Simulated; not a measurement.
MgO (model structure, started from the CsCl type, Pm-3m, No. 221, 2 atoms in the cell) was calculated with PBE0 form with 10 % exact exchange (PAW).

Numerical settings: plane-wave cutoff 460 eV, 10×10×10 k mesh, Fermi–Dirac smearing 0.01 eV, scalar-relativistic PAW data made under PBE.

Cell (relaxed with PBEsol):

```xyz
2
Lattice="2.6334 0.0000 0.0000 0.0000 2.6334 0.0000 0.0000 0.0000 2.6334" Properties=species:S:1:pos:R:3 pbc="T T T"
Mg     0.0000     0.0000     0.0000
O      1.3167     1.3167     1.3167
```

Predict the band gap and smallest direct gap on the k points sampled.


- band gap: 3.42 eV (on the SCF k mesh) (indirect)
- smallest direct gap on the k points sampled: 4.45 eV

Note: the relaxation could raise the start's symmetry but not lower it, so the cell can be a saddle point; cell and atoms aren't relaxed at this level (pressure 1.6 GPa).

A model structure was made by putting elements into a prototype or built by hand; it is no filed structure, need not be a known phase, and can be a saddle point held by its symmetry.

The program is a quantum-chemistry and plane-wave code.
